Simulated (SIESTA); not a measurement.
SIESTA 5.4.2, DFT, PBE, numerical atomic orbitals DZP, PseudoDojo PBE standard norm-conserving (rewritten from UPF to PSML): TeSe, supercell, atoms displaced (from the phase in space group 1, mp-1217322) (Se6Te6), 12 atoms. Basis and mesh were picked for this test and aren't claimed converged.

cell: 4.42, 9.06, 10.90 Å; 88.7, 89.4, 61.8°
distance to the nearest atom: 2.37 to 2.65 Å
task: scf
k mesh: 6×4×2
PAO.BasisSize: DZP
PAO.EnergyShift: 0.01 Ry
MeshCutoff: 300 Ry
ElectronicTemperature: 300 K
MaxSCFIterations: 200
SCF.DM.Tolerance: 0.0001
Diag.ParallelOverK: true
SolutionMethod: diagon (default)
Diag.Algorithm: Divide-and-Conquer (default)
SCF.H.Tolerance: 0.001 eV (default)
k-points: 31
basis orbitals: 216
electrons: 192
real-space mesh: 48×90×120

Settings of this run: SCF.Mixer.Method = Pulay, SCF.Mixer.Weight = 0.02, SCF.Mixer.History = 6, SCF.Mix = Hamiltonian, SCF.Mixer.Variant = stable, SCF.Mixer.Restart = 0; 2 ranks.

```tsv
iteration	FreeEng (eV)	dDmax	dHmax (eV)
1	-36882.650182	0.555059	4.214711
2	-36882.802360	0.006786	3.967905
3	-36883.769292	0.068033	2.483958
4	-36884.260558	0.080944	1.598957
5	-36883.951647	0.058995	2.109203
6	-36884.244600	0.053974	1.208502
7	-36884.380699	0.022726	0.289515
8	-36884.373629	0.011415	0.395162
9	-36884.390688	0.004911	0.204404
10	-36884.393958	0.004173	0.045017
11	-36884.394094	0.000538	0.030412
12	-36884.394192	0.000710	0.015234
13	-36884.394198	0.000044	0.014530
14	-36884.394252	0.000752	0.008835
15	-36884.394254	0.000054	0.008189
16	-36884.394261	0.000292	0.005171
17	-36884.394261	0.000026	0.004816
18	-36884.394267	0.000155	0.003042
19	-36884.394267	0.000022	0.002700
20	-36884.394268	0.000093	0.002117
21	-36884.394269	0.000037	0.002158
22	-36884.394269	0.000105	0.001771
23	-36884.394269	0.000008	0.001647
24	-36884.394270	0.000038	0.001326
25	-36884.394270	0.000011	0.001095
26	-36884.394270	0.000031	0.000554
```

It converged after 26 SCF iterations.

### Question
Which change of one setting makes this cycle converge in far fewer steps?

### Answer
Several could match; the one computed here: SCF.Mixer.Weight = 0.25 (12 SCF iterations) or SCF.Mixer.Weight = 0.35 (12 SCF iterations) or SCF.Mixer.Weight = 0.5 (12 SCF iterations) or SCF.Mixer.Weight = 0.8 (13 SCF iterations), all else kept. The other changes of this size gave: SCF.Mixer.Weight = 0.05 (17); SCF.Mixer.Weight = 0.01 (22). The first change moves the result by: energy equal as printed, forces (largest component) 0.19 meV/Å, pressure under 0.001 GPa. Counts are of single runs.
